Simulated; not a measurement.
Take SiC in the wurtzite structure (space group P6_3mc, No. 186; a = 3.075 Å, c = 5.049 Å) as the base. Axes: x lies along a and z along c of the hexagonal cell.

All numbers come from r2SCAN, without spin-orbit coupling, earlier PAW set.

Strains are applied to the cell and any free atomic positions relax; under biaxial strain the out-of-plane vector relaxes too.

One change was made to it. Results:

```json
[
 {"quantity": "electron mass (principal values)", "base": "0.26, 0.43, 0.43 mₑ (at K)", "after": "0.26, 0.42, 0.42 mₑ (at K)"},
 {"quantity": "pressure (mean of the normal stresses, compression positive)", "base": "0.01 GPa", "after": "5.54 GPa"}
]
```

Which of these changes matches the shifts?
A. biaxial strain +0.37 %, plane normal [001], relaxed out of plane
B. isotropic strain −1.93 %
C. isotropic strain −0.77 %
D. biaxial strain −0.98 %, plane normal [001], relaxed out of plane

C, isotropic strain −0.77 %. For comparison, the electron mass in the other runs: biaxial strain +0.37 %, plane normal [001], relaxed out of plane gives 0.26, 0.43, 0.43 mₑ (at K); isotropic strain −1.93 % gives 0.25, 0.42, 0.42 mₑ (at K); biaxial strain −0.98 %, plane normal [001], relaxed out of plane gives 0.26, 0.43, 0.43 mₑ (at K).

The levels and masses belong to the bands next to the band gap. Masses are band curvatures over ±0.01 Å⁻¹ around the edge. Stability against distortions was not tested.
